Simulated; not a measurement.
Consider a 12-atom supercell of TiGe2 (space group Fddd, No. 70; a = 5.073 Å, b = 8.662 Å, c = 8.826 Å) at its relaxed geometry.

All numbers come from PBE (PAW; 420 eV plane waves; scalar-relativistic without spin-orbit coupling), earlier PAW set.

One neutral defect a cell, atoms relaxed at fixed cell.

One change was made to it. Results:

```csv
quantity,base,after
largest displacement of a host atom from its site in the perfect cell,–,0.12 Å
pressure,0.0 GPa,9.1 GPa
```

### Question
Which change produced these results?
A) Ti vacancy
B) Ca on a Ti site
C) Sn on a Ge site
D) H interstitial (started 1.64 Å from the nearest host atom)
E) Ge on a Ti site (antisite)

### Answer
B, Ca on a Ti site. For comparison, the pressure in the other runs: Ti vacancy gives -0.3 GPa; Sn on a Ge site gives 4.8 GPa; H interstitial (started 1.64 Å from the nearest host atom) gives 2.0 GPa; Ge on a Ti site (antisite) gives 6.7 GPa.

In so small a cell the defect repeats every few ångströms: this is an ordered compound, not a dilute defect. The final runs are not spin-polarised.
